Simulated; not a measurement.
## Response to strain in ZrN

Base system: ZrN in the rock salt structure (space group Fm-3m, No. 225; a = 4.595 Å; relaxed with 0.1 eV smearing). Axes: x, y, z lie along the cube axes.

Strains are applied to the cell and any free atomic positions relax; under biaxial strain the out-of-plane vector relaxes too; under stress the whole cell relaxes.

Computed with DFT with PBE, PAW potentials and a 420 eV plane-wave cutoff, no spin-orbit coupling.

Notes on the quantities. energy relative to the base: free energy F; pressure: mean of the normal stresses, compression positive.

| variant | energy relative to the base | volume per atom | pressure |
|---|---|---|---|
| base | 0 meV/atom | 12.13 Å³ | 0.0 GPa |
| biaxial strain −1.04 %, plane normal [001], relaxed out of plane | +5.1 meV/atom | 11.93 Å³ | 4.4 GPa |
| isotropic strain −5.87 % | +0.357 eV/atom | 10.12 Å³ | 66.6 GPa |
| isotropic strain +0.53 % | +2.3 meV/atom | 12.32 Å³ | -3.8 GPa |
| uniaxial strain ε_yy = −0.88 % | +1.6 meV/atom | 12.02 Å³ | 2.3 GPa |
| uniaxial strain ε_zz = −2.21 % | +11 meV/atom | 11.86 Å³ | 6.1 GPa |
| uniaxial strain ε_zz = −0.78 % | +1.3 meV/atom | 12.03 Å³ | 2.0 GPa |
| tensor shear ε_xz = −0.15 % | 0.0 meV/atom | 12.13 Å³ | 0.0 GPa |
| tensor shear ε_yz = +1.47 % | +4.0 meV/atom | 12.13 Å³ | 0.1 GPa |
| uniaxial stress, 8 GPa compression along x | +4.4 meV/atom | 12.01 Å³ | – |

Stability under load was not tested beyond the relaxation. All final runs are without spin polarisation. An odd electron count without spin: ZrN.
